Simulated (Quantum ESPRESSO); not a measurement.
## A self-consistent single point of LaSe2 (P2_1/c, 12 atoms in the cell) with Quantum ESPRESSO

Method: PBEsol, GBRV 1.5 ultrasoft (PBESOL) pseudopotentials (plane waves; Quantum ESPRESSO).

Input:

```fortran
&CONTROL
  calculation = 'scf'
  prefix = 'run'
  outdir = './out'
  pseudo_dir = './'
  verbosity = 'high'
  tprnfor = .true.
  tstress = .true.
/
&SYSTEM
  ibrav = -12
  A = 8.6598000000
  B = 4.2989240000
  C = 8.5842824130
  cosAC = -0.003460976535
  nat = 12
  ntyp = 2
  ecutwfc = 40
  ecutrho = 200
  occupations = 'smearing'
  smearing = 'gauss'
  degauss = 0.000734986
/
&ELECTRONS
  conv_thr = 1.0e-11
  mixing_beta = 0.3
/
ATOMIC_SPECIES
La   138.9055  la_pbesol_v1.uspp.F.UPF
Se    78.9710  se_pbesol_v1.uspp.F.UPF
ATOMIC_POSITIONS {angstrom}
La    6.2376182308    3.3505813656    7.4916300783
La    2.3924717692    0.9483426344    1.0926009217
La    2.3776167692    1.2011193656    5.3847164217
La    6.2524732308    3.0978046344    3.1995145783
Se    8.6119704870    1.4011053101    7.5893186271
Se    0.0181195130    2.8978186899    0.9949123729
Se    0.0032645130    3.5505673101    5.2870278729
Se    8.6268254870    0.7483566899    3.2972031271
Se    5.4868372586    1.0368144903    1.0793812059
Se    3.1432527414    3.2621095097    7.5048497941
Se    3.1581077414    3.1862764903    3.2127342941
Se    5.4719822586    1.1126475097    5.3714967059
K_POINTS {automatic}
3 6 3  0 0 0
```

Log, with long lists cut:

```
     G-vector sticks info
     --------------------
     sticks:   dense  smooth     PW     G-vecs:    dense   smooth      PW
     Sum        2117    1693    483               102983    73723   11209

     bravais-lattice index     =          -12
     lattice parameter (alat)  =      16.3647  a.u.
     unit-cell volume          =    2156.5803 (a.u.)^3
     number of atoms/cell      =           12
     number of atomic types    =            2
     number of electrons       =        92.00
     number of Kohn-Sham states=           55
     kinetic-energy cutoff     =      40.0000  Ry
     charge density cutoff     =     200.0000  Ry
     scf convergence threshold =      1.0E-11
     mixing beta               =       0.3000
     number of iterations used =            8  plain     mixing
     Exchange-correlation= SLA  PW   PSX  PSC
                           (   1   4  10   8   0   0   0)

     crystal axes: (cart. coord. in units of alat)
               a(1) = (   1.000000   0.000000   0.000000 )
               a(2) = (   0.000000   0.496423   0.000000 )
               a(3) = (  -0.003431   0.000000   0.991274 )

     reciprocal axes: (cart. coord. in units 2 pi/alat)
               b(1) = (  1.000000 -0.000000  0.003461 )
               b(2) = (  0.000000  2.014411 -0.000000 )
               b(3) = (  0.000000  0.000000  1.008803 )

     ./la_pbesol_v1.uspp.F.UPF
     Pseudo is Ultrasoft + core correction, Zval = 11.0
     Using radial grid of  995 points,  8 beta functions with:
     Q(r) pseudized with  8 coefficients,  rinner =    1.700   1.700   1.700
                                                       1.700   1.700   1.700
                                                       1.700

     ./se_pbesol_v1.uspp.F.UPF
     Pseudo is Ultrasoft + core correction, Zval =  6.0
     Using radial grid of  877 points,  6 beta functions with:
   [... lines left out ...]
         6        Se     tau(   6) = (  0.0024900  0.6740800  0.1159000  )
         7        Se     tau(   7) = (  0.0024900  0.8259200  0.6159000  )
         8        Se     tau(   8) = (  0.9975100  0.1740800  0.3841000  )
         9        Se     tau(   9) = (  0.6340300  0.2411800  0.1257400  )
        10        Se     tau(  10) = (  0.3659700  0.7588200  0.8742600  )
        11        Se     tau(  11) = (  0.3659700  0.7411800  0.3742600  )
        12        Se     tau(  12) = (  0.6340300  0.2588200  0.6257400  )

     number of k points=    20  Gaussian smearing, width (Ry)=  0.0007
                       cart. coord. in units 2pi/alat
        k(    1) = (   0.0000000   0.0000000   0.0000000), wk =   0.0370370
        k(    2) = (   0.0000000   0.0000000   0.3362677), wk =   0.0740741
        k(    3) = (   0.0000000   0.3357352   0.0000000), wk =   0.0740741
   [... 17 lines left out ...]

     Dense  grid:   102983 G-vectors     FFT dimensions: (  75,  40,  80)

     Smooth grid:    73723 G-vectors     FFT dimensions: (  72,  36,  72)

     Initial potential from superposition of free atoms

     starting charge      91.8819, renormalised to      92.0000

     negative rho (up, down):  3.070E-01 0.000E+00
     Self-consistent Calculation

     iteration #  1     ecut=    40.00 Ry     beta= 0.30
     Davidson diagonalization with overlap

---- Real-time Memory Report at c_bands before calling an iterative solver
           958 MiB given to the printing process from OS
           261 MiB allocation reported by mallinfo(arena+hblkhd)
------------------
     ethr =  1.00E-02,  avg # of iterations =  2.0

     Threshold (ethr) on eigenvalues was too large:
     Diagonalizing with lowered threshold

     Davidson diagonalization with overlap

---- Real-time Memory Report at c_bands before calling an iterative solver
          1171 MiB given to the printing process from OS
           277 MiB allocation reported by mallinfo(arena+hblkhd)
------------------
     ethr =  2.92E-04,  avg # of iterations =  2.1

     negative rho (up, down):  2.828E-01 0.000E+00

     total energy              =    -756.71448864 Ry
     estimated scf accuracy    <       0.24966814 Ry

     iteration #  2     ecut=    40.00 Ry     beta= 0.30
     Davidson diagonalization with overlap

   [... lines left out ...]
     estimated scf accuracy    <       0.01736519 Ry

   [... 11 blocks of this kind left out ...]

     iteration # 15     ecut=    40.00 Ry     beta= 0.30
     Davidson diagonalization with overlap

---- Real-time Memory Report at c_bands before calling an iterative solver
          1230 MiB given to the printing process from OS
           332 MiB allocation reported by mallinfo(arena+hblkhd)
------------------
     ethr =  1.04E-13,  avg # of iterations = 14.3

     negative rho (up, down):  2.200E-01 0.000E+00

     total energy              =    -756.74617490 Ry
     estimated scf accuracy    <          1.8E-10 Ry

     iteration # 16     ecut=    40.00 Ry     beta= 0.30
     Davidson diagonalization with overlap

---- Real-time Memory Report at c_bands before calling an iterative solver
          1231 MiB given to the printing process from OS
           332 MiB allocation reported by mallinfo(arena+hblkhd)
------------------
     ethr =  1.04E-13,  avg # of iterations =  4.3

     negative rho (up, down):  2.200E-01 0.000E+00
     End of self-consistent calculation

          k = 0.0000 0.0000 0.0000 (  9225 PWs)   bands (ev):

   -23.8777 -23.8701 -23.8593 -23.8591  -7.9923  -7.9080  -7.8978  -7.6860
    -7.6242  -7.5412  -7.4712  -7.4614  -7.4442  -7.4400  -7.4127  -7.4115
    -5.3804  -4.6511  -3.3793  -3.3125  -3.1994  -2.8503  -2.8411  -2.1087
     3.9561   4.4848   4.5102   4.7103   4.9228   5.6757   6.1194   6.2728
     6.3562   6.4129   6.4271   6.4956   6.6787   6.7435   6.7556   6.8139
     7.0936   7.1707   7.3786   7.6951   7.6992   8.4195   9.0049   9.9978
    10.3794  10.5978  10.8004  10.8804  10.8990  10.9541  10.9724

     occupation numbers
     1.0000   1.0000   1.0000   1.0000   1.0000   1.0000   1.0000   1.0000
     1.0000   1.0000   1.0000   1.0000   1.0000   1.0000   1.0000   1.0000
     1.0000   1.0000   1.0000   1.0000   1.0000   1.0000   1.0000   1.0000
     1.0000   1.0000   1.0000   1.0000   1.0000   1.0000   1.0000   1.0000
     1.0000   1.0000   1.0000   1.0000   1.0000   1.0000   1.0000   1.0000
     1.0000   1.0000   1.0000   1.0000   1.0000   1.0000   0.0000   0.0000
     0.0000   0.0000   0.0000   0.0000   0.0000   0.0000   0.0000

          k = 0.0000 0.0000 0.3363 (  9221 PWs)   bands (ev):

   -23.8735 -23.8669 -23.8648 -23.8610  -7.9379  -7.8299  -7.8073  -7.7668
    -7.5901  -7.5771  -7.5670  -7.5339  -7.4512  -7.4322  -7.4288  -7.4177
    -5.2247  -4.8828  -3.2237  -3.0935  -3.0834  -2.9319  -2.8776  -2.3922
     4.1296   4.3066   4.4857   4.6689   5.3710   5.7864   6.2139   6.2208
     6.2995   6.3336   6.3854   6.4419   6.5347   6.5920   6.6390   7.0052
     7.0427   7.0492   7.4972   7.5289   7.8688   8.3197   9.5775   9.6793
     9.9638  10.5341  10.5899  10.7269  10.8145  10.8534  11.0106

     occupation numbers
     1.0000   1.0000   1.0000   1.0000   1.0000   1.0000   1.0000   1.0000
     1.0000   1.0000   1.0000   1.0000   1.0000   1.0000   1.0000   1.0000
     1.0000   1.0000   1.0000   1.0000   1.0000   1.0000   1.0000   1.0000
     1.0000   1.0000   1.0000   1.0000   1.0000   1.0000   1.0000   1.0000
     1.0000   1.0000   1.0000   1.0000   1.0000   1.0000   1.0000   1.0000
   [... lines left out ...]
     the Fermi energy is     8.7034 ev
!    total energy              =    -756.74617490 Ry
   [... lines left out ...]

     Forces acting on atoms (cartesian axes, Ry/au):

     atom    1 type  1   force =     0.00108153    0.00037743    0.00044115
     atom    2 type  1   force =    -0.00108153   -0.00037743   -0.00044115
     atom    3 type  1   force =    -0.00108153    0.00037743   -0.00044115
     atom    4 type  1   force =     0.00108153   -0.00037743    0.00044115
     atom    5 type  2   force =     0.00005321   -0.00267001   -0.00351986
     atom    6 type  2   force =    -0.00005321    0.00267001    0.00351986
     atom    7 type  2   force =    -0.00005321   -0.00267001    0.00351986
     atom    8 type  2   force =     0.00005321    0.00267001   -0.00351986
     atom    9 type  2   force =     0.00126696   -0.00017125   -0.00007817
     atom   10 type  2   force =    -0.00126696    0.00017125    0.00007817
     atom   11 type  2   force =    -0.00126696   -0.00017125    0.00007817
     atom   12 type  2   force =     0.00126696    0.00017125   -0.00007817

     Total force =     0.009522     Total SCF correction =     0.000007

     negative rho (up, down):  2.200E-01 0.000E+00
          total   stress  (Ry/bohr**3)                   (kbar)     P=      -35.82
  -0.00024161   0.00000000  -0.00000392          -35.54        0.00       -0.58
   0.00000000  -0.00024754   0.00000000            0.00      -36.41        0.00
  -0.00000392   0.00000000  -0.00024130           -0.58        0.00      -35.50

   JOB DONE.
```

The run converged in 16 iterations.

The starting cell comes from a database of computed structures (which also holds hypothetical and non-ambient phases and stackings), without a prior relaxation at this level. Its lattice was rescaled by a random factor within 2.5 % of one. With a pressure of about -4 GPa the cell is away from its equilibrium volume at this level.

Cost on one core of a shared machine: roughly 5 min.
